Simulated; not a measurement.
Functionals compared on the (11-22) surface of hexagonal (lonsdaleite) Si in its 1x1 cell, outermost plane spacing 1.23 Å in the ideal cut (in the relaxation 4 Si–Si bonds formed), in the program (plane waves, PAW). The structure was relaxed with PBE; the other rows are single points on it, each with its references at the same level. Cutoff 420 eV (500 eV for r2SCAN).

Model: 28-atom slab, 11.1 Å thick at the start, 4x4x1 mesh, Fermi-Dirac 0.025 eV, dipole correction, all atoms relaxed; symmetry of the start imposed; no spin (no spin-polarised run to compare, though such a face may carry moments), no spin-orbit, no U. The slab shows no gap over 0.04 eV on its mesh. These notes are the PBE run's.

```json
[
 {"functional": "PBE", "surface energy (J/m²)": "1.44", "work function of the top face (eV)": "4.29", "rough cost of the single point": "–"},
 {"functional": "LDA", "surface energy (J/m²)": "1.57", "work function of the top face (eV)": "4.49", "rough cost of the single point": "roughly 70 core-seconds"},
 {"functional": "PBEsol", "surface energy (J/m²)": "1.49", "work function of the top face (eV)": "4.35", "rough cost of the single point": "roughly 60 core-seconds"},
 {"functional": "RPBE", "surface energy (J/m²)": "1.36", "work function of the top face (eV)": "4.20", "rough cost of the single point": "around 70 core-seconds (rough)"},
 {"functional": "r2SCAN", "surface energy (J/m²)": "1.69", "work function of the top face (eV)": "4.34", "rough cost of the single point": "about 2.2 core-minutes (a rough figure)"}
]
```

The program is a quantum-chemistry and plane-wave code.
